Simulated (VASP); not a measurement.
**Mg2Sn: stress against strain**

Mg2Sn (antifluorite, Fm-3m, 26.327 Å³/atom and stress up to 0.01 GPa in the relaxed cell, cube axes along x, y and z) under an equal strain ε along x and y, with z held. PBE in VASP (plane waves, PAW), 480 eV, 8×8×8 Γ-centred mesh, Methfessel-Paxton smearing 0.10 eV; ions are relaxed, or left where forces stay under 0.02 eV/Å, within the symmetry of each cell. Stress is positive for a compressed cell.

Here s stands for strain and y for stress xx.

```
strain (%)  stress xx (GPa)
----------  ---------------
-1.50                  1.56
-1.00                  1.02
-0.50                  0.50
0.00                   0.00
0.50                  -0.53
1.00                  -0.96
1.50                  -1.38
3.00                      ?
```

Taking a straight line for y over the 7 complete rows: Means: s 0, y 0.030. About the means, the sum of products is -6.9050 and the sum of squares of s is 7.0000; the slope is their ratio. Least squares gives y = 0.030 - 0.9864·s. Residuals (row less fit): 0.050, 0.004, -0.023, -0.030, -0.067, -0.004, 0.070; standard error 0.052 (degrees of freedom: 5). The slope gives the elastic constants C11 + C12 = 99 ± 2 GPa (± standard error of the fit, which holds the terms cut off).

**Question.** Predict the withheld y at s = 3.00 from the fit, and compare with the calculation.

**Answer.** y = 0.030 - 0.9864 × 3.0 = -2.929 GPa. The calculation gives -2.54 GPa, 0.389 GPa above the prediction (9.5 % of the range of y in the table). The row lies outside the fitted rows, so this is an extrapolation. From the scatter of the fitted rows alone, a prediction at this place has a standard error of 0.080 GPa, so the miss is 4.9 times that.

A polynomial of degree 2 through the 12 other runs of the series gives -2.54 there, so most of the miss is curvature that the fit leaves out. This level leaves no gap over 0.05 eV at strain -1.50, -1.00, -0.50, 0.00, 0.50, 1.00, 1.50, 3.00 %. Rows are the converged runs of the series near zero and its far end, less any whose ions stayed unrelaxed beside relaxed ones; series whose fitted rows scatter by over a few per cent of the range, as at a crossing or softening among them, aren't shown in this form. Most that stay on the fit to the last digits aren't either.
